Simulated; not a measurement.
Model: Si(100) 2x1 dimer surface, one row of 4 dimers, 5 layers, bottom layer H-capped and fixed, every top atom capped by H; cell 7.7 x 15.3 Å; H removed to leave two neighbouring bare sites; about 5 Å thick over its heavy atoms, 24 atoms held; the lower dihydride is canted and the layers over it are shifted sideways by a few tenths of an Å, alike in all states. These are PBE-D3(BJ) (plane waves to 420 eV, PAW) values and carry that method's errors. Sampling: 2x1x1 k points. The slab states were run without spin polarisation. Results hold for this slab, coverage and mesh. Energies are static: no zero-point or thermal part. Relaxed states are local minima reached from one prepared geometry each.

One PH3 a cell is brought to Si(100)-2x1:H with two neighbouring bare sites. Relaxed result near the molecule:

```
atom    x (Å)   y (Å)   z (Å)
------  -----  ------  ------
H(31)   4.605   4.498   8.992
Si(32)  9.150   8.304   7.938
Si(34)  3.836   8.305   7.388
H(61)   4.604  12.085   8.993
P(a0)   5.171   8.291   9.268
H(a1)   5.039   9.384  10.164
H(a2)   5.037   7.195  10.161
H(a3)   6.587   8.289   9.013
```

### Question
What is the adsorption energy against the free PH3 and the slab before, and how much of it is dispersion?

### Answer
-1.27 eV (negative: bound); the D3 term gives -0.26 eV of it. Bonds to the surface: Si(34)-P(a0) 2.31 Å.
